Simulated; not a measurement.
## MgSe: response to strain

Consider MgSe in the rock salt structure (space group Fm-3m, No. 225; a = 5.4724 Å). Axes: x, y, z lie along the cube axes.

Strains are applied to the cell and any free atomic positions relax.

Method: r2SCAN/PAW, spin-orbit coupling left out.

Candidates:
(a) uniaxial strain ε_zz = −1.00 %
(b) uniaxial strain ε_zz = −1.50 %
(c) uniaxial strain ε_zz = −2.50 %
(d) uniaxial strain ε_zz = −2.00 %
(e) uniaxial strain ε_zz = −3.00 %

Notes on the quantities. energy relative to the base: free energy F.

Order them by energy relative to the base, highest first.

(e) uniaxial strain ε_zz = −3.00 % (+8.1 meV/atom), (c) uniaxial strain ε_zz = −2.50 % (+5.5 meV/atom), (d) uniaxial strain ε_zz = −2.00 % (+3.4 meV/atom), (b) uniaxial strain ε_zz = −1.50 % (+1.9 meV/atom), (a) uniaxial strain ε_zz = −1.00 % (+0.8 meV/atom)

Stability against distortions was not tested.
